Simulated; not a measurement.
## Li2Se: response to strain

The reference is Li$_{2}$Se in the anti-fluorite structure (space group Fm-3m, No. 225).

```
Li2Se
1.0
    0.00000     3.00315     3.00315
    3.00315     0.00000     3.00315
    3.00315     3.00315     0.00000
Li Se
2 1
Direct
  0.25000   0.25000   0.25000
  0.75000   0.75000   0.75000
  0.00000   0.00000   0.00000
```

Cartesian axes are those of the cell as printed.

Strains are applied to the cell and any free atomic positions relax; under biaxial strain the out-of-plane vector relaxes too.

Method: Kohn–Sham DFT with the PBE functional, run with PAW and 420 eV plane waves, no spin-orbit coupling.

Candidates:
(a) biaxial strain −0.83 %, plane normal [111], relaxed out of plane
(b) biaxial strain +2.08 %, plane normal [111], relaxed out of plane
(c) biaxial strain +1.25 %, plane normal [111], relaxed out of plane
(d) biaxial strain +0.83 %, plane normal [111], relaxed out of plane
(e) biaxial strain −1.67 %, plane normal [111], relaxed out of plane

Order them by out-of-plane strain, lowest first.

(b) biaxial strain +2.08 %, plane normal [111], relaxed out of plane (-0.89 %), (c) biaxial strain +1.25 %, plane normal [111], relaxed out of plane (-0.53 %), (d) biaxial strain +0.83 %, plane normal [111], relaxed out of plane (-0.35 %), (a) biaxial strain −0.83 %, plane normal [111], relaxed out of plane (+0.36 %), (e) biaxial strain −1.67 %, plane normal [111], relaxed out of plane (+0.74 %)

No phonon test of stability was made.
